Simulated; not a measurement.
Results of dielectric-dependent PBEsol hybrid (PAW) for AlBN₂ (model structure, started from the BeSiN2 type, I-42d, No. 122, 8 atoms in the cell).

Settings: plane-wave cutoff 460 eV, 8×8×8 k mesh, Fermi–Dirac smearing 0.01 eV, exact-exchange fraction 0.205 as found, scalar-relativistic PAW data made under PBE.

Cell (relaxed with PBEsol):

```cif
data_Al2B2N4
_chemical_formula_sum 'Al2 B2 N4'
_space_group_name_H-M_alt 'P 1'
_space_group_IT_number 1
_cell_length_a 4.78143
_cell_length_b 4.78143
_cell_length_c 4.78143
_cell_angle_alpha 129.386
_cell_angle_beta 129.386
_cell_angle_gamma 74.391
loop_
_space_group_symop_operation_xyz
  'x, y, z'
loop_
_atom_site_label
_atom_site_type_symbol
_atom_site_fract_x
_atom_site_fract_y
_atom_site_fract_z
_atom_site_occupancy
Al1 Al 0.00000 0.00000 0.00000 1
Al2 Al 0.75000 0.25000 0.50000 1
B1 B 0.50000 0.50000 0.00000 1
B2 B 0.25000 0.75000 0.50000 1
N1 N 0.37500 0.43186 0.55686 1
N2 N 0.56814 0.12500 0.94314 1
N3 N 0.87500 0.81814 0.44314 1
N4 N 0.18186 0.62500 0.05686 1
```

Problem. Predict the band gap.

Solution. 
- band gap: 4.34 eV (on the SCF k mesh) (direct)

Note: the relaxation could raise the start's symmetry but not lower it, so the cell can be a saddle point; cell and atoms aren't relaxed at this level (pressure -4.6 GPa).

It cost about 8 core-minutes (a rough figure) of CPU time.

A model structure was made by putting elements into a prototype or built by hand; it is no filed structure, need not be a known phase, and can be a saddle point held by its symmetry.
